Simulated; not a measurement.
## MgSe: energy against strain

MgSe (rock salt, Fm-3m, 20.888 Å³/atom at rest) under an equal strain ε in the (111) plane with the normal axis free, as in a coherent film. PBE in a plane-wave DFT program (PAW, default set), 420 eV, 10×10×10 Γ-centred mesh, Fermi-Dirac smearing 0.05 eV; ions are relaxed within the symmetry of each cell.

Here s stands for strain and y for E less E0.

```
strain (%)  E less E0 (meV/atom)
----------  --------------------
-1.25                       2.77
-0.83                       1.22
-0.42                       0.31
0.00                        0.00
0.42                        0.29
0.83                        1.15
1.25                        2.59
2.50                           ?
```

Question: Fit y against s with a parabola, and predict the withheld value at s = 2.50.

Answer: Least squares gives y = 0.000 - 0.0600·s + 1.7162·s². Residuals (row less fit): 0.013, -0.012, -0.018, 0.000, 0.012, 0.018, -0.017; standard error 0.019 (degrees of freedom: 4). Twice the quadratic coefficient over the volume, 2 × 1.7162 meV × 10⁴ × 0.1602 / 20.888 Å³, is twice the biaxial elastic modulus of this plane = 263 ± 1.8 GPa. At the withheld row, y = 0.000 - 0.0600 × 2.50 + 1.7162 × 2.50² = 10.576 meV/atom. The calculation gives 10.12 meV/atom, 0.456 meV/atom below the prediction (4.5 % of the calculated value). The row lies outside the fitted rows, so this is an extrapolation. From the scatter of the fitted rows alone, a prediction at this place has a standard error of 0.071 meV/atom, so the miss is 6.4 times that.

One order more, fitted to all 13 runs of the series, follows each within 0.01, so the miss is the next term of a smooth law. Rows are the converged runs of the series near zero and its far end; series whose fitted rows scatter by over a few per cent of the range, as at a crossing or softening among them, aren't shown in this form. Most that stay on the fit to the last digits aren't either.
